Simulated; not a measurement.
Start from Al2O3 in the corundum structure (space group R-3c, No. 167; a = 4.774 Å, c = 13.015 Å (hexagonal axes)).

Structures relaxed with Kohn–Sham DFT with the PBEsol functional, run with PAW and 420 eV plane waves, no spin-orbit coupling.

Base:

Simulated powder pattern, Cu Kα, λ = 1.54184 Å (kinematic, ideal powder, no thermal factors, no anomalous dispersion; the 14 strongest lines at most, above 2 %, up to 2θ = 90°):

```tsv
2θ (°)	I/Imax (%)	hkl
25.53	60	(012)
35.10	93	(104)
37.69	43	(110)
43.26	98	(113)
52.44	49	(024)
57.40	100	(116)
61.23	7.5	(018)
66.37	40	(214)
68.03	62	(300)
76.78	18	(1 0 10)
77.12	9.9	(119)
80.48	7.0	(220)
84.13	6.0	(223)
88.85	8.7	(0 2 10)
```

Perturbation: In takes the place of Al on all its sites; the structure is relaxed again.

### Question
Predict the new powder pattern.

### Answer

Simulated powder pattern, Cu Kα, λ = 1.54184 Å (kinematic, ideal powder, no thermal factors, no anomalous dispersion; the 14 strongest lines at most, above 2 %, up to 2θ = 90°):

| 2θ (°) | I/Imax (%) | hkl |
|---|---|---|
| 22.28 | 19 | (012) |
| 30.93 | 100 | (104) |
| 32.48 | 93 | (110) |
| 45.46 | 40 | (024) |
| 50.13 | 33 | (116) |
| 54.00 | 12 | (018) |
| 56.98 | 38 | (214) |
| 57.95 | 28 | (300) |
| 67.34 | 11 | (1 0 10) |
| 68.03 | 11 | (220) |
| 74.05 | 7.6 | (128) |
| 76.59 | 13 | (134) |
| 80.12 | 7.4 | (226) |
| 85.85 | 10 | (2 1 10) |

The indices refer to each structure's own conventional cell; one index is shown for lines that coincide.

Stability against distortions was not tested.
